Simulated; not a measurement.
# N on the (0001) surface of wurtzite GaN (2x2 with 3 H on 4 top atoms; a constructed slab, bottom: 3 H on 4 bottom sites), one in a cell of 36 Å², started at the site 'top H #2'

Host crystal: wurtzite GaN, with a band gap (PBE, scalar-relativistic without spin-orbit coupling).

All values below come from r2SCAN, at the PBE geometry (plane waves to 500 eV, PAW).

Slab: 47 atoms, 13.8 Å thick at the start with caps and adatoms under the adsorbate (thin: gaps and levels are the slab's own); k 4x4x1, smearing 0.01 eV, dipole-corrected; single point; no symmetry held, on the structure that PBE left; spin-polarised, ending with about 1.0 μB a cell; orders that need a larger cell were not tried, no spin-orbit, no U, no dispersion correction. The program's check for a lower electronic state was not made. At the end it is bonded to 2 Ga. In PBE it is, or lies within 0.03 eV of, the lowest of the starts that converged; the order may differ at this level.

```
Item                                                                                                                                                                                              Value
---------------------------------------------------------------------------------------------------------------------  --------------------------------------------------------------------------------
energy of the end state, in which the adsorbate took H from the surface, giving HN, against ½ N2(g) at the same level                                                                           1.12 eV
gap of the slab on its k-mesh                                                                                                                                                                   1.64 eV
highest filled level below the top vacuum level                                                                                                                                                 6.05 eV
change of the step from the bottom to the top vacuum level, against the clean slab                                                                                                             -1.02 eV
height of the binding atom over the mean of the top capping H atoms (not the Ga layer, above which it lies)                                                                                                         -0.460 Å
magnetic moment of the cell                                                                                                                                                                     1.00 μB
caution                                                                                                                the clean host was not checked against rearrangement in a larger or rattled cell
note                                                                                                                                    in the relaxation the adsorbate left its starting site by 1.6 Å
```

A negative adsorption energy means that the adsorbate is more stable on the surface than in its reference.
